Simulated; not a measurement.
Be2C, response to strain

Start from Be2C (space group Fm-3m, No. 225; a = 4.328 Å). Axes: x, y, z lie along the cube axes.

Strains are applied to the cell and any free atomic positions relax; under biaxial strain the out-of-plane vector relaxes too.

The values are results of an electronic-structure code, PBE, PAW, cutoff 420 eV, scalar-relativistic without spin-orbit coupling, not measurements.

| biaxial strain, plane normal [001], relaxed out of plane (%) | out-of-plane strain (%) |
|---|---|
| 0 | 0.00 |
| 0.5 | ? |
| 1 | -0.06 |
| 1.5 | -0.08 |
| 2 | -0.10 |
| 2.5 | -0.12 |
| 3 | -0.14 |

Fit ε⊥ = −νε + γε² (strains in %) to the rows shown and predict the withheld row.

Least squares on the printed values gives ν = 0.06 (the biaxial Poisson response) and γ = 0.005 (largest residual 0.00 %); this predicts -0.03 %, and the run gives -0.03 %, in agreement.

No phonon test of stability was made.
